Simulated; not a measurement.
## CsSnI3: energy against volume

CsSnI3 (cubic perovskite, Pm-3m, 49.329 Å³/atom at ε = 0, slightly below the volume of least energy, cube axes along x, y and z) under an equal strain ε along all three axes. PBE in a plane-wave DFT program (PAW, default set), 420 eV, 6×6×6 Γ-centred mesh, Fermi-Dirac smearing 0.05 eV; ions are relaxed within the symmetry of each cell.

Here V stands for volume and E for E less E0.

| volume (Å³/atom) | E less E0 (meV/atom) | pressure (GPa) |
|---|---|---|
| 46.713 | 9.44 | 1.09 |
| 47.575 | 4.53 | 0.73 |
| 48.447 | 1.41 | 0.41 |
| 49.329 | 0.00 | 0.11 |
| 50.223 | 0.17 | -0.17 |
| 51.127 | 1.82 | -0.42 |
| 52.041 | 4.87 | -0.65 |
| 53.904 | ? | ? |

Taking the third-order Birch-Murnaghan form, a cubic in V^(-2/3) for E over the 7 complete rows: With u = V^(-2/3) - 0.0744, the rows have u = 0.0026977, 0.0017636, 0.0008469, -0.0000527, -0.0009376, -0.0018062, -0.0026586. Least squares gives E = 0.037 + 786.8·u + 989969·u² + 3913183·u³. Residuals (row less fit): -0.001, 0.005, -0.006, 0.002, 0.004, -0.002, 0.001; standard error 0.005 (degrees of freedom: 3). Its minimum lies at u = -0.0003983, so V0 = (0.0740017)^(-3/2) = 49.67. There d²E/du² = 1971000, so B0 = (4/9) × 49.67^(-7/3) × 1971000 × 0.160218 = 15.5 GPa (the last factor turns the table's units into GPa).

Problem. Predict the withheld E at V = 53.904 from the fit, and compare with the calculation.

Solution. u = -0.0043213, so E = 0.037 + 786.8 × (-0.0043213) + 989969 × (-0.0043213)² + 3913183 × (-0.0043213)³ = 14.808 meV/atom. The calculation gives 14.77 meV/atom, 0.038 meV/atom below the prediction (0.3 % of the range of E in the table, with the withheld row counted in). The row lies outside the fitted rows, so this is an extrapolation. The fitted rows scatter only by rounding.

The primitive cell can neither tilt nor turn polar against its symmetry, as such crystals can under strain. Other structures, which can take over under pressure, weren't tried. CsSnI3 is here the ideal cubic form; the compound distorts at low or room temperature. Rows are the converged runs of the series near zero and its far end; series whose fitted rows scatter by over a few per cent of the range, as at a crossing or softening among them, aren't shown in this form.
